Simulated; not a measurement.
We consider antifluorite Be2C, described by r²SCAN+rVV10 (plane waves, PAW).

Run with plane-wave cutoff 560 eV, 14×14×14 k mesh, Fermi–Dirac smearing 0.01 eV, scalar-relativistic PAW data made under PBE.

Cell (relaxed at this level):

Be$_{2}$C is taken in the cubic space group Fm-3m (No. 225), Pearson symbol cF12. Cell: a = b = c = 4.318 Å, α = β = γ = 90.00°. Be on 8c is coordinated by 4 C at 1.870 Å and 6 Be at 2.159 Å. C on 4a sees 8 Be at 1.870 Å (cubic). (Neighbours: up to the widest gap in distance over summed covalent radii, below 1.35, at either atom; cation-cation and far metal-metal contacts left out.)
(The calculation used a cell of 3 atoms; values per cell refer to that cell.)

**Question.** Give the computed bulk modulus, band gap, smallest direct gap on the k points sampled and pressure derivative B′ of the bulk modulus.

**Answer.** 
- bulk modulus = 208 GPa
- band gap = 1.50 eV (indirect)
- smallest direct gap on the k points sampled = 4.64 eV
- pressure derivative B′ of the bulk modulus = 3.5

Static lattice: no zero-point or thermal effects.

The result took about 40 core-seconds (a rough figure).
